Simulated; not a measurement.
# Sb under a change: Te on a Sb site, symmetric start

Take a 12-atom supercell of Sb in the A7 type structure (space group R-3m, No. 166; a = 4.3216 Å, c = 11.0390 Å (hexagonal axes)) at its relaxed geometry as the base.

It is then changed as follows: a neutral Te on a Sb site, symmetric start, atoms relaxed at fixed cell.

Method: Kohn–Sham DFT with the PBE-D3(BJ) functional, run with PAW and 420 eV plane waves, no spin-orbit coupling, earlier PAW set. k-mesh 5×6×5 (Γ-centred); smearing 0.05 eV (Fermi–Dirac).

```json
{
 "pressure": "-0.4 GPa (base 0.0 GPa)",
 "energy_gained_by_relaxation": "0.11 eV",
 "largest_displacement_of_a_host_atom_from_its_site_in_the_perfect_cell": "0.11 Å",
 "mean_distance_from_the_defect_site_to_its_nearest_host_atoms": "3.05 Å (base 2.93 Å)"
}
```

Final structure:

```
Sb11Te
1.0
    6.48234     1.24753     3.67966
   -6.48234     1.24753     3.67966
   -2.16078    -6.23764     3.67966
Te Sb
1 11
Direct
  0.32020   0.77677   0.61871
  0.32205   0.28076   0.11914
  0.65557   0.44538   0.61849
  0.65698   0.94652   0.11772
  0.98968   0.11449   0.61882
  0.99033   0.61412   0.12064
  0.00462   0.37883   0.89104
  0.00347   0.89308   0.37521
  0.34526   0.05620   0.87820
  0.34654   0.54676   0.37777
  0.68301   0.72191   0.88298
  0.68228   0.22517   0.38127
```

The cell is small, so the values are those of an ordered compound at a high defect concentration; dilute-limit values will differ. The defect started on the symmetric site and kept its symmetry, so it may sit on a saddle. All final runs are without spin polarisation. The defect cell is not spin-polarised.
